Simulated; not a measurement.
Output of an unnamed-code run (abridged):

```
WARN dft: RAYON_NUM_THREADS=1 ignored (pool sized by the plan → 1); use --threads N
Pseudopotentials: kind: paw
Pseudopotential: Ti, paw, valence charge 12
Pseudopotential: Al, paw, valence charge 3
Crystal: 2 atoms, lattice volume = 33.088 Å³
Basis set: ecut = 420 eV, 673 PW (Γ), exchange–correlation on 40×40×60 points (8 copies of the dense FFT grid, shifted against one another)
Bands: 12, of which v1, the nominal top of the filled ones, is band 8 counted from 1 (7 counted from 0)
Symmetry: 8 space group operations
Space group: P4mm (ITA 99), of the structure as read, at distance tolerance 3.2e-5 Å
k-points: 140 of 1152 (time reversal used)
Initial density: superposition of atomic densities (neutral atoms: chi_scale 0, normalization atom), corrected by the library's trained network
Initial wavefunctions: pseudopotential atomic-orbital guess
Eigensolver: davidson
Functional: x = pbe(κ = 0.804, μ = 0.2195149727645171), c = pbe(β = 0.06672455060314922)
SCF iter   1: F=—  HF=-3037.976026 eV  |F-HF|=—  |Δ(HF+E_count)|=         —  Δρ=2.91e-3  dr2=1.73e-3  ethr=1.77e-3  ⟨swp⟩=4.9  Hψ=8457  notcnv=0
all-band conjugate gradients solve this SCF's bands
preconditioner: auto → none
SCF iter   2: F=—  HF=-3037.975800 eV  |F-HF|=—  |Δ(HF+E_count)|=   2.25e-4  Δρ=1.62e-3  dr2=6.93e-4  ethr=1.15e-5  ⟨swp⟩=1.3  Hψ=2902  notcnv=0
SCF iter   3: F=—  HF=-3037.975799 eV  |F-HF|=—  |Δ(HF+E_count)|=   1.62e-6  Δρ=1.52e-4  dr2=1.20e-5  ethr=4.62e-6  ⟨swp⟩=2.1  Hψ=2031  notcnv=0
SCF iter   4: F=—  HF=-3037.975862 eV  |F-HF|=—  |Δ(HF+E_count)|=   6.33e-5  Δρ=9.25e-5  dr2=8.13e-6  ethr=8.01e-8  ⟨swp⟩=2.1  Hψ=2416  notcnv=0
SCF iter   5: F=—  HF=-3037.975860 eV  |F-HF|=—  |Δ(HF+E_count)|=   2.03e-6  Δρ=3.50e-5  dr2=1.03e-6  ethr=5.42e-8  ⟨swp⟩=1.8  Hψ=1877  notcnv=0
SCF iter   6: F=-3037.975860 eV  HF=-3037.975860 eV  |F-HF|=4.25e-8  |Δ(HF+E_count)|=   2.54e-7  Δρ=8.06e-6  dr2=5.53e-8  ethr=6.67e-10  ⟨swp⟩=3.3  Hψ=6058  notcnv=0
SCF 1 converged in 6 iterations: F = -3037.975860 eV  dr2 = 5.53e-8
SCF converged after 6 iterations
Free energy (F): -3037.975860 eV
Harris-Foulkes:  -3037.975860 eV  (|F-HF|=4.25e-8)
Internal energy: -3037.967811 eV  (E = F + TS)
E sigma→0 (E₀):  -3037.971835 eV
Entropy (-TS):   -0.008049 eV (-4.024 meV/atom)
Fermi energy:    10.711459 eV
--- Per-component energies (eV) ---
  E_band       = -168.782078
  E_kinetic    = 295.673230
  E_local      = -1086.099315  (includes V_loc(G=0)·N_el)
  E_nonlocal   = 19.009910
  E_hartree    = 464.487866
  E_xc         = -137.453252
  E_vxc        = -151.233109  (∫ρ·V_xc dr)
  E_paw        = -1515.428384  (= ΣΔE_a)
  E_vpaw       = -175.107223  (= ΣTr[D̂ρ^β])
  E_aug_tail   = 0.000122  (compensation charges beyond the density's cutoff)
  E_ewald      = -1078.157987
  E_smearing   = -0.008049  (= −TS)
  E_closure    = -0.000000  (closes the sum)
  Σ components = -3037.975860   (vs F -3037.975860, Δ=0.00e0)
--- Forces (eV/Å), atoms counted from 1 ---
  atom   1  Ti    -0.00000000     0.00000000    -0.27298314
  atom   2  Al    -0.00000000     0.00000000     0.27309671
  max |Σ_I F_I| component: 1.14e-4 eV/Å
--- Stress (GPa, compression-positive) ---
       -1.970286       0.000000      -0.000000
        0.000000      -1.970286       0.000000
       -0.000000       0.000000      -1.955754
  P = ⅓ Tr σ = -1.9654 GPa (-19.654 kbar)
  The stress holds the Pulay correction. Without it, at fixed plane waves, as pw.x and ABINIT print it: P = -2.0087 GPa
--- Band table (eV; the first three rows and the last of 140) ---
  k-point 0: bands = ["-45.9266", "-22.3253", "-21.9028", "-21.9028", "1.7847", "8.8932", "9.8981", "10.3737", "12.8203", "12.8203", "13.9335", "16.7588"]
  k-point 1: bands = ["-45.9266", "-22.3276", "-21.9028", "-21.9028", "1.9250", "8.2786", "9.9213", "10.6676", "12.7643", "12.7643", "13.9354", "17.2340"]
  k-point 2: bands = ["-45.9264", "-22.3331", "-21.9026", "-21.9026", "2.3241", "7.1414", "9.9785", "11.0375", "12.6371", "12.6371", "13.9401", "18.3789"]
  k-point 139: bands = ["-45.8214", "-22.2831", "-22.2831", "-22.2324", "8.2672", "8.5038", "8.5038", "12.3680", "12.7892", "13.4353", "14.7972", "14.7972"]
```

The structure:

```xyz
2
Lattice="2.8441 0.0000 0.0000 0.0000 2.8441 0.0000 0.0000 0.0000 4.0903" Properties=species:S:1:pos:R:3 pbc="T T T"
Ti     0.0000     0.0000     0.0500
Al     1.4221     1.4221     2.0452
```

Problem. Write an input that gives this output.

Solution. Other spellings and defaults could give the same log, and not every line can be read from it. The input that was run (DFT, PBE, plane waves, default PAW files):

Unnamed-code input:
```yaml
crystal:
  lattice:
    - [2.844150, 0.000000, 0.000000]
    - [0.000000, 2.844150, 0.000000]
    - [0.000000, 0.000000, 4.090350]
  atoms:
    - { symbol: Ti, position: [0.000000, 0.000000, 0.012224] }
    - { symbol: Al, position: [0.500000, 0.500000, 0.500000] }
basis:
  ecutwfc: 420.0 eV
kpoints:
  mp_grid: { grid: [12, 12, 8] }
hamiltonian:
  xc: pbe
  pseudopotentials: { kind: paw }
scf:
  occupations: { method: gaussian, width: 0.1 eV }
output:
  forces: true
  eigenvalues: true
  stress: true
```

The starting cell has typed, rounded lattice constants, without a prior relaxation at this level. Its lattice was rescaled by up to half a per cent. One atom was moved a little off its site on purpose. Spin polarisation is off. The unnamed code's pressure includes its estimate of the finite-basis (Pulay) stress.

The unnamed code is a first-principles code.
